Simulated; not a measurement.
**Functionals side by side, with their cost (level): MgSe (F-43m, 2 atoms in the cell)**

```xyz
2
Lattice="0.0000 2.9689 2.9689 2.9689 0.0000 2.9689 2.9689 2.9689 0.0000" Properties=species:S:1:pos:R:3 pbc="T T T"
Mg     0.0000     0.0000     0.0000
Se     1.4845     1.4845     1.4845
```

Program: an electronic-structure code, default PAW files made with PBE; each row names its functional.

Base settings: basis.ecutwfc = 30.9 Ry; kpoints.mp_grid.grid = 7 7 7; hamiltonian.xc = hse06; hamiltonian.pseudopotentials = {kind: paw} (the program's default PAW files); scf.occupations.method = fixed.

Differences are taken from HSE06, a reference of convenience: it is no measurement, and no ranking of the functionals follows.

Core times come from one kind of shared machine and are given to one figure; runs under 30 s give none.

The starting cell comes from a database of computed structures (which also holds hypothetical and non-ambient phases and stackings), without a prior relaxation at this level. The program's pressure includes its estimate of the finite-basis (Pulay) stress.

```csv
level,gap on the mesh less reference (eV),pressure less reference (GPa),core time / reference (rough)
PBEsol,-1.124,-0.41,–
PBE0,0.647,-0.04,1
HSE06,0.000,0.00,1
```

Keys are those of the program.
